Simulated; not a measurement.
A periodic model of molten Hf$_{17}$O$_{36}$La: The frame is taken from the liquid, at a set temperature of 3300 K (mean kinetic temperature of the stretch 3428 K), run with the CHGNet potential and a short-range wall. O atoms were pushed apart under 1.9 Å during the dynamics, to hinder bonds among them. The volume is set by the preparation, not predicted. It is a model cell: composition and starting density were chosen by hand, and all elements were melted together. Formal charges leave 1 hole over. Levels lie close to the Fermi energy in this frame, and no moments were tried. The stretch lasted under a few ps.

```xyz
54
Lattice="8.9149 0.0000 0.0000 0.0000 8.9149 0.0000 0.0000 0.0000 8.9149" Properties=species:S:1:pos:R:3 pbc="T T T"
Hf     4.7425     0.4665     2.5920
Hf     1.8504     8.2822     4.5399
Hf     1.6181     2.7119     0.4070
Hf     5.7531     4.7314     6.9714
Hf     3.0142     2.2673     5.3741
Hf     6.4214     3.2986     4.0385
Hf     8.6256     1.2675     2.9136
Hf     0.9964     4.3124     3.1779
Hf     7.0159     6.6570     3.2798
Hf     1.2505     7.7220     0.9729
Hf     8.7785     2.6973     6.4739
Hf     7.5906     4.1588     0.5218
Hf     2.6499     5.4682     7.5584
Hf     4.3491     5.8022     1.5149
Hf     3.6492     0.2347     8.1608
Hf     6.9762     1.1484     0.0129
Hf     8.4926     6.0133     6.2718
O      0.8616     8.7062     2.9473
O      0.5996     4.6521     7.4855
O      6.4265     6.4071     5.2484
O      1.0658     1.2351     5.3096
O      2.6151     3.2813     6.8780
O      7.6394     8.5920     3.4277
O      8.4088     2.5799     8.6449
O      2.1237     7.2128     8.0696
O      1.9605     3.5396     4.4956
O      7.7314     1.2195     7.1152
O      1.4707     2.3119     2.6042
O      5.0284     3.2917     5.4484
O      6.2765     3.2784     8.2979
O      4.5968     5.8170     8.2360
O      8.0649     5.9638     1.2587
O      3.2746     8.1715     1.2786
O      8.2760     0.0746     0.9662
O      5.1886     1.1418     4.7553
O      5.5016     0.2358     8.2893
O      5.4026     7.2640     2.2823
O      3.2045     4.7623     2.6640
O      8.4102     5.3070     4.1355
O      1.5760     0.7473     8.2862
O      8.6819     7.6650     5.5830
O      5.7008     4.7244     2.8769
O      8.1585     3.2363     2.3519
O      7.9742     2.2047     4.4604
O      7.4783     4.1407     5.8577
O      6.1705     1.7869     2.2329
O      2.2565     4.5849     0.3009
O      1.9434     5.8430     5.6161
O      2.9558     0.5591     3.4784
O      3.5749     1.9043     0.4937
O      3.3690     0.1281     6.2448
O      1.7602     6.4817     2.5271
O      7.4440     6.1145     7.8930
La     6.5692     8.7131     5.4485
```

The numbers are results of PBE, scalar-relativistic without spin-orbit coupling (plane waves to 420 eV, PAW), not measurements. Sampling: the zone centre alone; Fermi-Dirac width 0.1 eV; no spin polarisation, though the count of electrons is odd. One k-point is coarse where levels lie close to the Fermi energy, as here: forces can move by some tenths of an eV/Å on a denser mesh.

Q: What static pressure (without the ions' kinetic part) does the frame have on this sampling and cutoff?

A: 81.1 kbar

Q: Which atoms bear the largest forces, and how large is the r.m.s. force component?

A: Hf15 (6.88 eV/Å along [-0.97, -0.05, 0.25]), O23 (5.71 eV/Å along [-0.81, -0.58, 0.12]), O24 (5.67 eV/Å along [0.93, 0.28, 0.25]), O41 (5.42 eV/Å along [0.45, 0.85, -0.28]), Hf12 (5.37 eV/Å along [0.28, 0.86, 0.42]), Hf13 (5.35 eV/Å along [-0.50, -0.27, -0.82]), La54 (5.30 eV/Å along [0.22, 0.18, 0.96]), Hf3 (4.97 eV/Å along [0.69, -0.73, -0.01]). The r.m.s. component is 2.00 eV/Å.
